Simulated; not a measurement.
Starting geometry of a relaxation of a model of amorphous Ge30S30, as a machine-learned potential (CHGNet) left it. It is a model cell: composition and starting density were chosen by hand, and all elements were melted together.

```
GeS
1.0
   11.59675     0.00000     0.00000
    0.00000    11.59675     0.00000
    0.00000     0.00000    11.59675
Ge S
30 30
Cartesian
 10.56825   8.17364   9.46228
  5.82680   5.89690   3.70105
  1.82402   2.20752   5.61042
  2.50482   6.95530  11.44437
  5.78371   3.83394   0.89643
 10.55557   4.65212   6.69889
  6.19095   5.35181   9.90531
  5.14859   1.65770   3.92639
  4.37454   7.32478   5.33408
  6.15704   1.40938   9.88191
  4.73210   3.49639   7.19683
  8.60742  10.80923   0.04800
  5.05779  11.26243   1.29882
  4.11532  10.82729   5.61846
 10.15455   3.09537   4.90259
 11.22049   9.67963   1.54121
 11.52556  11.55550   5.53376
  9.59736   6.51576   3.79597
  2.90420  11.29072   8.31683
  6.70897   3.58816   4.10211
  0.43669  11.29207  10.35960
  7.10875   5.97901   6.29130
 11.41073   5.45414  10.80727
  5.80462   7.51677   1.06711
  9.68229   4.75526   9.01556
  1.16267   5.74165   3.66665
  6.62222   9.22983   9.13159
  8.99400   9.71430   6.36103
  6.99723   9.34371   3.35600
  0.58049   2.57704   9.14332
  3.77720   1.30974   2.08811
  9.34081   8.68248   0.11216
  4.33726   5.47974   1.93422
  4.66252  11.30758  10.70195
  1.20825   3.90688   7.36629
  4.94410   6.20771   7.34348
  8.37560   7.96785   7.97686
 11.15051   9.91676   7.13605
  4.67411   7.49847  10.54847
  4.63813   3.59898  10.44364
  1.44170   9.59856   0.06220
  9.43449   1.00155   5.55722
  9.36420   9.08963   4.07304
 11.33041   6.55961   5.53876
 10.50664   0.33170   0.61470
  8.13665  11.17372   9.47596
 11.19316   6.34246   2.04096
  7.07433   3.55336   6.47466
  8.80481   3.57686   3.16117
  2.97071   9.33958   7.03043
  7.44279   5.36787   0.26377
  6.01507   9.27598   5.56275
  7.29867   0.04670   1.71981
  0.54037   3.16289   3.74985
  1.33182   6.69977   9.41968
  4.44077   9.32656   2.19037
  1.03121   3.50904  11.11599
  3.77753   3.42228   4.96689
  4.86904   0.72069   7.42591
  9.92507   2.46949   9.00502
```

The numbers are results of PBE, scalar-relativistic without spin-orbit coupling (plane waves to 420 eV, PAW), not measurements. Sampling: one k-point at (1/4, 1/4, 1/4); Fermi-Dirac width 0.05 eV; no spin polarisation. The cell is held.

Neighbours within Ge-Ge 2.85 Å, Ge-S 2.78 Å, S-S 2.39 Å count as bonded.

What does the relaxation do?

The energy falls by 94 meV/atom in 25 steps, and the largest force component goes from 1.46 to 0.016 eV/Å. The run converged. Stress components of up to 0.7 GPa stay. Mean coordination at one set of cut-offs (metal atoms count anions alone where O, N, F or Cl are present): Ge 2.90 to 3.23, S 2.50 to 2.70.

Which 6 atoms move most, and how (Å, apart from the cell's own change and a common shift)?


| atom | dx | dy | dz |
|---|---|---|---|
| S55 | -0.88 | 0.40 | 0.47 |
| Ge22 | -0.49 | 0.01 | 0.75 |
| Ge4 | -0.51 | 0.55 | 0.26 |
| S36 | -0.71 | -0.20 | -0.26 |
| Ge26 | 0.36 | -0.64 | -0.16 |
| S33 | 0.53 | 0.51 | -0.14 |
